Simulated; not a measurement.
Checking a run of the unnamed code on CdI₂ (P-3m1, 12 atoms in the cell). The aim is a self-consistent single point with DFT, PBE, plane waves, PAW files.

Cell that was meant: a = 4.3128 Å, b = 4.3128 Å, c = 29.2875 Å, α = 90.00°, β = 90.00°, γ = 120.00°.

Part of the input:

Unnamed-code input:
```yaml
    - { symbol: I, position_ang: [2.15640482, 1.24499809, 5.59009615] }
    - { symbol: I, position_ang: [2.15640482, 1.24499809, 27.56242202] }
    - { symbol: I, position_ang: [-0.00000182, 2.48999991, 1.72503098] }
basis:
  ecutwfc: 65.0
kpoints:
  mp_grid:
    grid: [5, 5, 1]
```

Log, with long lists cut:

```
   [... lines left out ...]
Symmetry: 12 space group operations
Space group: P-3m1 (ITA 164), of the structure as read, at distance tolerance 7.8e-5 Å
k-points: 5 of 25
Initial density: superposition of atomic densities (chi_scale 0.1, normalization cell, long waves kept (reshape's long-wave potential 0.26 eV rms))
Initial wavefunctions: pseudopotential atomic-orbital guess
Eigensolver: davidson
Functional: x = pbe(κ = 0.804, μ = 0.2195149727645171), c = pbe(β = 0.06672455060314922)
SCF iter   1: F=—  HF=-88235.578837 eV  |F-HF|=—  |Δ(HF+E_count)|=         —  Δρ=1.14e0  dr2=5.55e3  ethr=3.10e-3  ⟨swp⟩=6.8  Hψ=2577  notcnv=0  defer=7
all-band conjugate gradients solve this SCF's bands
preconditioner: auto → LDOS
SCF iter   2: F=—  HF=-84565.102203 eV  |F-HF|=—  |Δ(HF+E_count)|=    3.67e3  Δρ=2.13e-1  dr2=4.26e2  ethr=3.10e-3  ⟨swp⟩=5.2  Hψ=2712  notcnv=0  defer=67
   [... lines left out ...]
SCF iter  19: F=—  HF=-84398.267944 eV  |F-HF|=—  |Δ(HF+E_count)|=   4.65e-6  Δρ=4.20e-6  dr2=7.32e-7  ethr=2.07e-8  ⟨swp⟩=1.0  Hψ=572  notcnv=0  defer=78
SCF iter  20: F=—  HF=-84398.267944 eV  |F-HF|=—  |Δ(HF+E_count)|=   1.11e-7  Δρ=1.90e-6  dr2=1.57e-7  ethr=3.39e-10  ⟨swp⟩=2.0  Hψ=582  notcnv=0  defer=78
SCF iter  21: F=-84398.267944 eV  HF=-84398.267944 eV  |F-HF|=8.55e-8  |Δ(HF+E_count)|=   2.23e-8  Δρ=1.36e-6  dr2=9.05e-8  ethr=4.63e-11  ⟨swp⟩=13.2  Hψ=2846  notcnv=0
SCF 1 converged in 21 iterations: F = -84398.267944 eV  dr2 = 9.05e-8
Free energy (F): -84398.267944 eV
Internal energy: -84398.262085 eV  (E = F + TS)
E sigma→0 (E₀):  -84398.265015 eV
Entropy (-TS):   -0.005859 eV (-0.488 meV/atom)
Fermi energy:    0.148864 eV
--- Forces (eV/Å), atoms counted from 1 ---
  atom   1  Cd     0.00000000     0.00000000     0.00000000
  atom   2  Cd     0.00000000     0.00000000     0.10042421
  atom   3  Cd    -0.00000000    -0.00000000    -0.10042421
  atom   4  Cd     0.00000000     0.00000000     0.00000000
  atom   5  I     -0.00000000     0.00000000   -15.46387749
  atom   6  I      0.00000000    -0.00000000    15.46387749
  atom   7  I      0.00000000    -0.00000000    15.97208891
   [... lines left out ...]
  atom  12  I     -0.00000000     0.00000000   -15.51998653
--- Stress (GPa, compression-positive) ---
     -201.869438      -0.000000      -0.000000
       -0.000000    -201.869438       0.000000
       -0.000000       0.000000    -189.232656
  P = ⅓ Tr σ = -197.6572 GPa (-1976.572 kbar)
  The stress holds the Pulay correction. Without it, at fixed plane waves, as pw.x and ABINIT print it: P = -3124.5755 GPa
```

Task: Is anything amiss in this input, and did it matter?

Result: The run is not sound. The fault is a basis or grid far too coarse for these potentials. The error of an incomplete plane-wave basis or grid does not cancel at such settings. To fix it, restore the cutoff that the potentials need and check convergence. The run converged in 21 iterations without an error; against the sound input the free energy rises by 728 eV/atom, the pressure goes from 0.20 to -197.7 GPa, the largest force goes from 0.054 to 17.11 eV/Å and no clean gap remains on the mesh (levels overlap or are partly filled), against 2.43 eV before. At a fixed set of plane waves, without the program's Pulay estimate, the pressure is -3124.58 GPa against 0.18 GPa.

An input that runs soundly differs in these lines (not the only fix; some lines may just follow from the change or write a value another way):
```diff
-basis:
-  ecutwfc: 65.0
```

With that input, the run converged in 10 iterations: free energy E − TS (on the zero of these files) -93129.2858 eV; top of the valence band (on the code's own zero) 5.03 eV; gap on the k-point mesh 2.43 eV; pressure 0.20 GPa; largest force (vector length) 0.054 eV/Å (DFT, PBE, plane waves, PAW files).

On the sound input: the starting cell comes from a database of computed structures (which also holds hypothetical and non-ambient phases and stackings), without a prior relaxation at this level. Its lattice was rescaled by a random factor within 2.5 % of one. Spin-orbit coupling is off. The unnamed code's pressure includes its estimate of the finite-basis (Pulay) stress.
